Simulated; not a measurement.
Start of a relaxation of AlN/Al0.5Ga0.5N wurtzite (0001) superlattice on AlN (the alloy is one fixed pattern in a 16-atom cell, repeated, and so ordered):

```
CELL_PARAMETERS angstrom
      6.26040     0.00000     0.00000
     -3.13020     5.42167     0.00000
      0.00000     0.00000    30.59324
ATOMIC_POSITIONS crystal
  Al 0.16667 0.33333 0.00000
  Al 0.16667 0.83333 0.00000
  Al 0.66667 0.33333 0.00000
  Al 0.66667 0.83333 0.00000
  N  0.16667 0.33333 0.06168
  N  0.16667 0.83333 0.06168
  N  0.66667 0.33333 0.06168
  N  0.66667 0.83333 0.06168
  Al 0.33333 0.16667 0.08202
  Al 0.33333 0.66667 0.08202
  Al 0.83333 0.16667 0.08202
  Al 0.83333 0.66667 0.08202
  N  0.33333 0.16667 0.14370
  N  0.33333 0.66667 0.14370
  N  0.83333 0.16667 0.14370
  N  0.83333 0.66667 0.14370
  Al 0.16667 0.33333 0.16404
  Al 0.16667 0.83333 0.16404
  Al 0.66667 0.33333 0.16404
  Al 0.66667 0.83333 0.16404
  N  0.16667 0.33333 0.22572
  N  0.16667 0.83333 0.22572
  N  0.66667 0.33333 0.22572
  N  0.66667 0.83333 0.22572
  Al 0.33333 0.16667 0.24606
  Al 0.33333 0.66667 0.24606
  Al 0.83333 0.16667 0.24606
  Al 0.83333 0.66667 0.24606
  N  0.33333 0.16667 0.30773
  N  0.33333 0.66667 0.30773
  N  0.83333 0.16667 0.30773
  N  0.83333 0.66667 0.30773
  Al 0.16667 0.33333 0.32808
  Al 0.16667 0.83333 0.32808
  Al 0.66667 0.33333 0.32808
  Al 0.66667 0.83333 0.32808
  N  0.16667 0.33333 0.38975
  N  0.16667 0.83333 0.38975
  N  0.66667 0.33333 0.38975
  N  0.66667 0.83333 0.38975
  Al 0.33333 0.16667 0.41009
  Al 0.33333 0.66667 0.41009
  Al 0.83333 0.16667 0.41009
  Al 0.83333 0.66667 0.41009
  N  0.33333 0.16667 0.47177
  N  0.33333 0.66667 0.47177
  N  0.83333 0.16667 0.47177
  N  0.83333 0.66667 0.47177
  Ga 0.16667 0.33333 0.49211
  Al 0.16667 0.83333 0.49211
  Al 0.66667 0.33333 0.49211
  Al 0.66667 0.83333 0.49211
  N  0.16667 0.33333 0.55577
  N  0.16667 0.83333 0.55577
  N  0.66667 0.33333 0.55577
  N  0.66667 0.83333 0.55577
  Ga 0.33333 0.16667 0.57676
  Al 0.33333 0.66667 0.57676
  Ga 0.83333 0.16667 0.57676
  Ga 0.83333 0.66667 0.57676
  N  0.33333 0.16667 0.64042
  N  0.33333 0.66667 0.64042
  N  0.83333 0.16667 0.64042
  N  0.83333 0.66667 0.64042
  Ga 0.16667 0.33333 0.66141
  Al 0.16667 0.83333 0.66141
  Al 0.66667 0.33333 0.66141
  Al 0.66667 0.83333 0.66141
  N  0.16667 0.33333 0.72506
  N  0.16667 0.83333 0.72506
  N  0.66667 0.33333 0.72506
  N  0.66667 0.83333 0.72506
  Ga 0.33333 0.16667 0.74606
  Al 0.33333 0.66667 0.74606
  Ga 0.83333 0.16667 0.74606
  Ga 0.83333 0.66667 0.74606
  N  0.33333 0.16667 0.80971
  N  0.33333 0.66667 0.80971
  N  0.83333 0.16667 0.80971
  N  0.83333 0.66667 0.80971
  Ga 0.16667 0.33333 0.83070
  Al 0.16667 0.83333 0.83070
  Al 0.66667 0.33333 0.83070
  Al 0.66667 0.83333 0.83070
  N  0.16667 0.33333 0.89436
  N  0.16667 0.83333 0.89436
  N  0.66667 0.33333 0.89436
  N  0.66667 0.83333 0.89436
  Ga 0.33333 0.16667 0.91535
  Al 0.33333 0.66667 0.91535
  Ga 0.83333 0.16667 0.91535
  Ga 0.83333 0.66667 0.91535
  N  0.33333 0.16667 0.97901
  N  0.33333 0.66667 0.97901
  N  0.83333 0.16667 0.97901
  N  0.83333 0.66667 0.97901
```

Method: PBE (plane waves to 420 eV, PAW). Spin–orbit coupling is left out. Its k-point mesh 5×5×1, Fermi–Dirac width 0.01 eV.

Held fixed: cell quantities a, b, angles; free forces relaxed under 0.025 eV/Å.

### Question
What does it relax into, and how much energy is released?

### Answer
The energy falls by 0.830 eV, and the end has space group Cm, which the start had and the run cannot lower.

```
CELL_PARAMETERS angstrom
      6.26040     0.00000     0.00000
     -3.13020     5.42167     0.00000
      0.00000     0.00000    30.57972
ATOMIC_POSITIONS crystal
  Al 0.16726 0.33452 0.99884
  Al 0.16715 0.83283 0.99907
  Al 0.66672 0.33345 0.99936
  Al 0.66567 0.83283 0.99907
  N  0.16702 0.33404 0.06141
  N  0.16686 0.83297 0.06155
  N  0.66676 0.33352 0.06173
  N  0.66611 0.83297 0.06155
  Al 0.33319 0.16672 0.08117
  Al 0.33329 0.66658 0.08140
  Al 0.83353 0.16672 0.08117
  Al 0.83340 0.66680 0.08127
  N  0.33317 0.16664 0.14365
  N  0.33333 0.66665 0.14379
  N  0.83347 0.16664 0.14365
  N  0.83342 0.66685 0.14371
  Al 0.16662 0.33323 0.16341
  Al 0.16669 0.83346 0.16341
  Al 0.66664 0.33329 0.16331
  Al 0.66677 0.83346 0.16341
  N  0.16665 0.33331 0.22586
  N  0.16674 0.83341 0.22585
  N  0.66663 0.33326 0.22579
  N  0.66667 0.83341 0.22585
  Al 0.33340 0.16674 0.24554
  Al 0.33332 0.66665 0.24554
  Al 0.83333 0.16674 0.24554
  Al 0.83330 0.66660 0.24548
  N  0.33338 0.16676 0.30800
  N  0.33329 0.66658 0.30801
  N  0.83338 0.16676 0.30800
  N  0.83329 0.66657 0.30789
  Al 0.16665 0.33330 0.32774
  Al 0.16641 0.83324 0.32762
  Al 0.66678 0.33357 0.32768
  Al 0.66682 0.83324 0.32762
  N  0.16662 0.33324 0.39027
  N  0.16622 0.83317 0.39002
  N  0.66686 0.33371 0.39015
  N  0.66695 0.83317 0.39002
  Al 0.33335 0.16624 0.40976
  Al 0.33361 0.66722 0.40964
  Al 0.83289 0.16624 0.40976
  Al 0.83345 0.66690 0.40998
  N  0.33649 0.16279 0.47218
  N  0.33698 0.67396 0.47193
  N  0.82630 0.16279 0.47218
  N  0.83352 0.66704 0.47271
  Ga 0.16694 0.33389 0.49300
  Al 0.16657 0.83281 0.49250
  Al 0.66683 0.33366 0.49221
  Al 0.66624 0.83281 0.49250
  N  0.17016 0.34033 0.55747
  N  0.16982 0.82928 0.55515
  N  0.66682 0.33364 0.55457
  N  0.65946 0.82928 0.55515
  Ga 0.33390 0.16526 0.57738
  Al 0.33439 0.66878 0.57707
  Ga 0.83136 0.16526 0.57738
  Ga 0.83345 0.66691 0.57725
  N  0.33702 0.16274 0.64198
  N  0.33751 0.67502 0.63975
  N  0.82573 0.16274 0.64198
  N  0.83351 0.66702 0.64234
  Ga 0.16769 0.33539 0.66169
  Al 0.16703 0.83218 0.66150
  Al 0.66704 0.33409 0.66161
  Al 0.66515 0.83218 0.66150
  N  0.17045 0.34091 0.72633
  N  0.16998 0.82884 0.72416
  N  0.66695 0.33390 0.72384
  N  0.65886 0.82884 0.72416
  Ga 0.33357 0.16519 0.74632
  Al 0.33431 0.66862 0.74624
  Ga 0.83161 0.16519 0.74632
  Ga 0.83361 0.66723 0.74635
  N  0.33681 0.16260 0.81094
  N  0.33754 0.67508 0.80884
  N  0.82579 0.16260 0.81094
  N  0.83362 0.66724 0.81148
  Ga 0.16766 0.33532 0.83067
  Al 0.16729 0.83236 0.83061
  Al 0.66690 0.33379 0.83055
  Al 0.66507 0.83236 0.83061
  N  0.17053 0.34105 0.89520
  N  0.17054 0.82910 0.89332
  N  0.66670 0.33339 0.89279
  N  0.65857 0.82910 0.89332
  Ga 0.33364 0.16569 0.91541
  Al 0.33400 0.66799 0.91546
  Ga 0.83205 0.16569 0.91541
  Ga 0.83346 0.66692 0.91515
  N  0.33363 0.16643 0.98014
  N  0.33371 0.66742 0.97828
  N  0.83280 0.16643 0.98014
  N  0.83336 0.66672 0.97997
```
